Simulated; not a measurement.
Base system: Br in a hypothetical, non-molecular structure of stacked square sheets of atoms (space group I4/mmm, No. 139; a = 2.839 Å, c = 14.776 Å), not the molecular crystal of real bromine.

Calculations: unnamed code, r2SCAN+rVV10, PAW, cutoff 500 eV, without spin-orbit coupling.

One thing is altered: a free-standing slab of 3 double layers (six square sheets, with one atom of the cell in each) is cut normal to the stacking axis, with 15 Å of vacuum and the in-plane cell relaxed.

### Question
What does the calculation give for the excess energy per area of both faces and thickness between the outermost nuclei after the change?

### Answer
The excess energy per area of both faces (slab less bulk energy over the cell's area: twice a surface energy) amounts to 0.1 J/m² (uncertain by up to 0.1 J/m²); the thickness between the outermost nuclei amounts to 18.31 Å.

The excess energy carries the mismatch between the slab's and the bulk's meshes. Each relaxation kept the symmetry of its starting cell; stability was not tested. The base started in the black-phosphorus structure (Cmce) and relaxed to I4/mmm at this level.
